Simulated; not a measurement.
ZrN: tensor shear ε_xz = −0.67 %

The reference is ZrN in the rock salt structure (space group Fm-3m, No. 225; a = 4.5956 Å; relaxed with 0.1 eV smearing). Axes: x, y, z lie along the cube axes.

Now apply this change: tensor shear ε_xz = −0.67 % (engineering shear γ = -0.0134), atoms relaxed at fixed cell.

All numbers come from PBE (PAW; 420 eV plane waves; no spin-orbit coupling), earlier PAW set. Γ-centred 22×22×22 mesh, Fermi–Dirac width 0.1 eV.

| quantity | base | changed | shift |
|---|---|---|---|
| volume per atom | 12.13 Å³ | 12.13 Å³ | 0.00 Å³ |
| space group | Fm-3m (No. 225) | Immm (No. 71) | – |
| shortest interatomic distance | 2.298 Å | 2.298 Å | 0.000 Å |
| energy relative to the base (free energy F) | 0 meV/atom | +0.8 meV/atom | +0.8 meV/atom |
| band gap | zero | zero | – |
| stress (xx, yy, zz, yz, xz, xy; compression positive) | – | (0.0, 0.0, 0.0, 0.0, 1.6, 0.0) GPa | – |

Final structure:

```
ZrN
1.0
   -0.01540     2.29778     2.29778
    2.28239     0.00000     2.28239
    2.29778     2.29778    -0.01540
N Zr
1 1
Direct
  0.00000   0.00000   0.00000
  0.50000   0.50000   0.50000
```

The cells carry an imposed strain or load. Whether these cells are dynamically stable was not tested. All final runs are without spin polarisation. An odd electron count without spin: ZrN.
